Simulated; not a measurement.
Adsorption energy and surface dipole of Cl on the 1x1 (100) surface of rock-salt TiC (cut with top plane C + Ti), one in a 1x1 cell, started at the site 'hollow C-C-Ti-Ti', worked from the runs' numbers; total energies count from the potentials' own zero.

Host crystal: rock-salt TiC, a metal or without a clear band gap (PBE).

Method: PBE (plane waves to 420 eV, PAW).

Set-up: 9 atoms, 6.6 Å thick at the start under the adsorbate (thin: gaps and levels are the slab's own); mesh 10x10x1; 0.1 eV smearing; dipole correction on; 4 atoms held, the rest relaxed; symmetry of the start imposed; no spin, no spin-orbit, no U, no dispersion correction. At the end it is bonded to 2 Ti. In PBE it is, or lies within 0.03 eV of, the lowest of the starts that converged.

```
quantity                                                            value
----------------------------------------------------------  -------------
slab with the adsorbate                                     -12086.947 eV
clean slab, same cell and mesh                              -11007.149 eV
reference, ½ Cl2(g)                                          -1079.444 eV
area of the cell                                                  9.39 Å²
change of the step from the bottom to the top vacuum level       1.562 eV
```

Task: What is the adsorption energy against this reference?

Result: E(slab + adsorbate) − E(slab) − E(reference) = -0.35 eV, so in this state the adsorbate is more stable than in the reference, at a coverage of 10.65 a nm².

Task: What dipole does adsorption add to the slab along the outward normal (Helmholtz relation, ε₀ = 0.005526 e/(V·Å))?

Result: p = −ε₀·A·ΔV = -0.081 e·Å = -0.39 D; its negative end points to the vacuum, which raises the vacuum level.
